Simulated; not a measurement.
# Si, response to strain

Take Si in the diamond structure (space group Fd-3m, No. 227) as the base.

```yaml
crystal:
  lattice:
    - [0.00000, 2.73515, 2.73515]
    - [2.73515, 0.00000, 2.73515]
    - [2.73515, 2.73515, 0.00000]
  atoms:
    - { symbol: Si, position: [0.00000, 0.00000, 0.00000] }
    - { symbol: Si, position: [0.25000, 0.25000, 0.25000] }
```

Cartesian axes are those of the cell as printed.

Strains are applied to the cell and any free atomic positions relax.

The values are results of plane-wave PAW DFT at the PBE level (unnamed code 420 eV), no spin-orbit coupling, not measurements.

Notes on the quantities. energy relative to the base: free energy F.

```csv
uniaxial strain ε_zz (%),energy relative to the base (meV/atom)
-3,8.9
-2.5,6.2
-2,3.9
-1.5,2.2
-1,1.0
-0.5,?
0,0.0
```

Problem. Fit ΔE = Aε² + Bε³ (ε in %) to the rows shown and predict the withheld row.

Solution. Least squares on the printed values gives A = 0.970 and B = -0.0066 meV/atom (largest residual 0.0 meV/atom); this predicts 0.2 meV/atom, and the run gives 0.2 meV/atom, in agreement.

No phonon test of stability was made.
